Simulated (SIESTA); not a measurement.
SIESTA run on a (001) slab of Al2Au (cut from a parent of space group no. 225; 6 atoms in the cell): self-consistent single point.

Method of the run: GGA PBEsol, numerical atomic orbitals DZP, PseudoDojo PBEsol standard norm-conserving potentials (rewritten from UPF to PSML) in SIESTA.

```
Al2Au
1.0
    4.22217     0.00000     0.00000
   -4.22217     4.22217     0.00000
    0.00000     0.00000    20.50350
Al Au
4 2
Direct
  0.50000   0.00000   0.53661
  0.50000   0.50000   0.53661
  0.50000   0.50000   0.39018
  0.50000   0.00000   0.39018
  0.00000   0.00000   0.60982
  0.00000   0.50000   0.46339
```

Reference input (self-consistent single point, DFT, GGA PBE, numerical atomic orbitals DZP, PseudoDojo PBE standard norm-conserving potentials (rewritten from UPF to PSML)): XC.functional = GGA; XC.authors = PBE; potentials = PseudoDojo PBE standard; PAO.BasisSize = DZP; PAO.EnergyShift = 0.005 Ry; MeshCutoff = 300 Ry; kgrid.MonkhorstPack = 10 10 1; OccupationFunction = FD; ElectronicTemperature = 0.1 eV; MaxSCFIterations = 150; SCF.Mixer.Method = Broyden; SCF.Mixer.Weight = 0.25. This run's input differs from it in these lines:

```diff
@@ -1,2 +1,2 @@
-# files in the folder: Al.psml Au.psml (PseudoDojo PBE standard)
+# files in the folder: Al.psml Au.psml (PseudoDojo PBEsol standard)
 SystemName  Al2Au
@@ -27,3 +27,3 @@
 XC.functional                GGA
-XC.authors                   PBE
+XC.authors                   PBEsol
 PAO.BasisSize                DZP
```

The program printed (abridged):

```
        iscf     Eharris(eV)        E_KS(eV)     FreeEng(eV)     dDmax    Ef(eV) dHmax(eV)
   scf:    1    -8092.113629    -8222.009973    -8222.109445  1.502770 -3.139588 39.163342
   scf:    2    -7805.682077    -8138.089734    -8138.157106  0.699946 -4.064298 52.131156
   scf:    3    -8281.125240    -8271.951240    -8272.024420  0.507861 -4.013296  2.218284
   scf:    4    -8272.154937    -8272.152438    -8272.230614  0.036228 -3.917239  0.919539
   scf:    5    -8272.257773    -8272.216901    -8272.294609  0.021381 -3.948805  0.446096
   [... 7 lines left out ...]
   scf:   13    -8272.237509    -8272.237510    -8272.316402  0.000032 -3.996967  0.000203
   scf:   14    -8272.237509    -8272.237510    -8272.316402  0.000021 -3.997009  0.000133
   scf:   15    -8272.237509    -8272.237509    -8272.316402  0.000015 -3.997039  0.000086
   scf:   16    -8272.237509    -8272.237509    -8272.316402  0.000010 -3.997046  0.000076
SCF Convergence by DM+H criterion
max |DM_out - DM_in|         :     0.0000095817
max |H_out - H_in|      (eV) :     0.0000758040
SCF cycle converged after 16 iterations

Using DM_out to compute the final energy and forces

siesta: E_KS(eV) =            -8272.2375

siesta: E_KS - E_eggbox =     -8272.2375

siesta: Atomic forces (eV/Ang):
     1   -0.000000   -0.000000    0.590746
     2   -0.000000    0.000000    0.590673
     3    0.000000   -0.000000   -0.196475
     4   -0.000000    0.000000   -0.196348
     5    0.000000   -0.000000   -1.017453
     6   -0.000000    0.000000    0.228720
   Tot   -0.000000    0.000000   -0.000137
   Max    1.017453
   Res    0.321676    sqrt( Sum f_i^2 / 3N )
   Max    1.017453    constrained

   [... lines left out ...]
siesta: FreeEng =     -8272.316402
   [... lines left out ...]

siesta: Cell volume =        365.509451 Ang**3

siesta: Pressure (static):
siesta:                Solid            Molecule  Units
siesta:          -0.00003376         -0.00002689  Ry/Bohr**3
siesta:          -0.00309958         -0.00246906  eV/Ang**3
siesta:          -4.96607577         -3.95587528  kBar

siesta: Electric dipole (a.u.)  =    0.000000    0.000000    0.110770
siesta: Electric dipole (Debye) =    0.000000    0.000000    0.281548
```

The run converged in 16 iterations. Against the reference run the largest force goes from 0.688 to 1.017 eV/Å.

The starting cell comes from a database of computed structures (which also holds hypothetical and non-ambient phases and stackings), without a prior relaxation at this level. The slab is cut from that crystal, and its faces are unrelaxed. Its lattice was rescaled in the plane by a random factor within 2.5 % of one. Values carry the incompleteness of an atom-centred basis. Forces in this geometry exceed 1 eV/Å.

Cost on one core of a shared machine: roughly 70 s.
